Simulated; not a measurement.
Step 14 of the relaxation of H interstitial in HfSiO4 (I4_1/amd), charge −1: positions (Å) and forces (eV/Å). These are PBE, PAW (plane waves to 420 eV) values and carry that method's errors. 2×2×2 shifted k-points, no spin polarisation. The relaxation began from the geometry relaxed at the charge before, with small random moves. Other starts of this defect can end lower.

```
97
Lattice="6.6453 6.6453 0.0000 -6.6453 6.6453 0.0000 0.0000 0.0000 12.0284" Properties=species:S:1:pos:R:3:forces:R:3 pbc="T T T"
Hf    -0.0116     0.0286     0.0061    0.0016   -0.0240   -0.0006
Hf    -3.3462     3.3122     3.0230    0.0103   -0.0118   -0.0094
Hf     0.0210     3.3328     1.5075   -0.0011   -0.0120   -0.0137
Hf    -3.3372     6.6325     4.5156    0.0083    0.0089   -0.0035
Hf     3.3145     3.3042     3.0260   -0.0106   -0.0044   -0.0013
Hf     0.0116     6.6802     0.0052    0.0020   -0.0320    0.0002
Hf     3.3120     6.6363     4.5125    0.0046    0.0158   -0.0141
Hf    -0.0511     9.9519     1.4057    0.0022   -0.0105   -0.0022
Si    -0.0142    -0.0284     2.9936   -0.0196    0.0260   -0.0061
Si    -3.2865     3.2661     0.0378    0.0173    0.0118    0.0036
Si    -0.0160     3.3186     4.5157    0.0031   -0.0007    0.0125
Si    -3.3187     6.6574     1.5110   -0.0031   -0.0085    0.0039
Si     3.3645     3.3365     0.0040    0.0044    0.0016    0.0186
Si    -0.0131     6.6464     3.0141   -0.0083   -0.0123    0.0077
Si     3.3190     6.6380     1.5148    0.0146    0.0006    0.0098
Si    -0.0025     9.9717     4.5207   -0.0072   -0.0063   -0.0740
O      0.0009     1.2168     1.9257   -0.0001   -0.0215    0.0092
O     -2.0586     3.2892     1.0994    0.0024    0.0220   -0.0044
O     -3.3325     4.5457     4.9405    0.0117    0.0010    0.0063
O     -5.4364     6.6099     4.0866    0.0118   -0.0179    0.0088
O     -0.0134     2.0888     5.5956   -0.0023   -0.0084   -0.0010
O     -1.2384     3.3231     3.4331   -0.0001    0.0044    0.0057
O     -3.3195     5.4112     2.5774   -0.0081    0.0011   -0.0116
O     -4.5298     6.7292     0.4146    0.0129    0.0103    0.0104
O      1.2092     3.3149     3.4249    0.0047    0.0078    0.0006
O     -0.0125     4.5439     5.6046   -0.0004   -0.0061   -0.0057
O     -2.0947     6.6715     0.4207    0.0216    0.0073    0.0005
O     -3.3447     7.8448     2.6369   -0.0056    0.0036   -0.0097
O      2.0903     3.3287     1.0629    0.0092    0.0046   -0.0099
O      0.0030     5.4191     1.9322   -0.0059    0.0090    0.0022
O     -1.2378     6.6364     4.1039    0.0057    0.0022   -0.0040
O     -3.3536     8.7323     4.9409    0.0040   -0.0029    0.0053
O      3.2898     4.5468     4.9292   -0.0062   -0.0045   -0.0030
O      1.2131     6.6469     4.1015    0.0066   -0.0044    0.0069
O     -0.0239     7.8663     1.9292    0.0081    0.0146   -0.0111
O     -2.1770     9.8609     1.2071    0.0137   -0.0063   -0.0154
O      3.3160     5.4100     2.5954   -0.0016    0.0040   -0.0035
O      2.1036     6.6331     0.4235   -0.0126   -0.0005   -0.0062
O     -0.0126     8.7359     5.6018    0.0090   -0.0010    0.0120
O     -1.2325     9.9736     3.4422    0.0028    0.0048    0.0267
O      4.5387     6.6608     0.4206   -0.0046    0.0039   -0.0024
O      3.3285     7.8504     2.6171   -0.0033   -0.0155   -0.0025
O      1.2430     9.9949     3.4667   -0.0166    0.0024    0.0246
O     -0.0182    11.1941     5.6174    0.0044    0.0161    0.0196
O      5.4103     6.6246     4.0881    0.0131   -0.0128   -0.0011
O      3.3097     8.7346     4.9449    0.0148    0.0053    0.0174
O      2.1531     9.8907     1.1451    0.0021   -0.0257   -0.0063
O     -0.0368    12.0594     1.8699    0.0025    0.0060   -0.0005
Hf    -0.0136    -0.0159     6.0160   -0.0089    0.0065    0.0006
Hf    -3.4365     3.3150     9.0432    0.0529    0.0039   -0.0082
Hf    -0.0386     3.3250     7.5313    0.0136    0.0037    0.0005
Hf    -3.2948     6.7138    10.5244   -0.0136   -0.0040    0.0035
Hf     3.3130     3.3322     9.0023   -0.0007   -0.0145   -0.0016
Hf    -0.0109     6.6526     6.0202   -0.0169   -0.0104   -0.0162
Hf     3.3178     6.6293    10.5279    0.0119    0.0170    0.0127
Hf    -0.0235     9.9634     7.5769   -0.0168    0.0237    0.0021
Si     0.0144     0.0262     9.0243   -0.0072    0.0001   -0.0434
Si    -3.3390     3.3194     6.0271   -0.0274   -0.0112   -0.0184
Si    -0.0324     3.3362    10.5255    0.0092   -0.0066    0.0064
Si    -3.3338     6.6345     7.5259    0.0134   -0.0110   -0.0004
Si     3.2922     3.3223     6.0148   -0.0081   -0.0055   -0.0023
Si     0.0085     6.6459     9.0232   -0.0169   -0.0274   -0.0154
Si     3.3150     6.6487     7.5170    0.0237   -0.0011   -0.0152
Si    -0.2244    10.1184    10.6942    0.0389    0.0600   -0.0580
O     -0.0458     1.2355     7.9238    0.0054    0.0025   -0.0015
O     -2.1213     3.3256     7.1137   -0.0219    0.0028    0.0087
O     -3.3253     4.5389    10.9946    0.0125    0.0068    0.0041
O     -5.3853     6.7786    10.0744   -0.0132   -0.0128    0.0082
O     -0.0206     2.1092    11.6191   -0.0082    0.0022   -0.0019
O     -1.2674     3.3331     9.4487   -0.0255   -0.0045   -0.0003
O     -3.3422     5.4260     8.6361   -0.0069    0.0081    0.0022
O     -4.5596     6.6408     6.4381   -0.0085    0.0045   -0.0048
O      1.1919     3.3176     9.4358    0.0020    0.0085   -0.0125
O     -0.0149     4.5580    11.6154    0.0035    0.0099   -0.0044
O     -2.1121     6.6263     6.4357   -0.0112    0.0037    0.0041
O     -3.3102     7.8749     8.5930   -0.0025   -0.0018    0.0010
O      2.0691     3.3238     7.1046    0.0094    0.0005    0.0024
O     -0.0187     5.4163     7.9397    0.0049    0.0175    0.0142
O     -1.2174     6.6664    10.1104    0.0066    0.0113    0.0155
O     -3.3006     8.7671    10.9255    0.0087    0.0003    0.0018
O      3.2887     4.5598    10.9419   -0.0106    0.0189    0.0006
O      1.2381     6.6145    10.0971   -0.0007    0.0049    0.0053
O      0.0071     7.8481     7.9170    0.0098    0.0112    0.0059
O     -2.1244     9.9815     7.0808    0.0000   -0.0003    0.0060
O      3.3299     5.4264     8.6036   -0.0047   -0.0078    0.0067
O      2.0892     6.6354     6.4337    0.0008    0.0059    0.0051
O      0.1503     8.7111    11.6044   -0.0072   -0.0039    0.0158
O     -1.2678     9.9116     9.3466   -0.0235   -0.0462   -0.0090
O      4.5348     6.6442     6.4243   -0.0124    0.0015    0.0020
O      3.3132     7.8682     8.6087   -0.0075    0.0082    0.0099
O      1.1210     9.9881     9.4558   -0.0327   -0.0102    0.0124
O      0.8000    11.3420    11.5244    0.1685    0.0138    0.0252
O      5.4436     6.6154    10.1288   -0.0008    0.0039    0.0190
O      3.3252     8.7311    10.9393   -0.0289   -0.0070   -0.0140
O      2.0802     9.9654     7.1167    0.0097   -0.0072    0.0220
O      0.0031    12.0899     7.9415    0.0068    0.0021   -0.0141
H     -4.8671     4.7558    -0.7122   -0.1799   -0.0154    0.0270
```

The cell's energy here lies 0.033 eV above the relaxed end, reached after 27 steps.
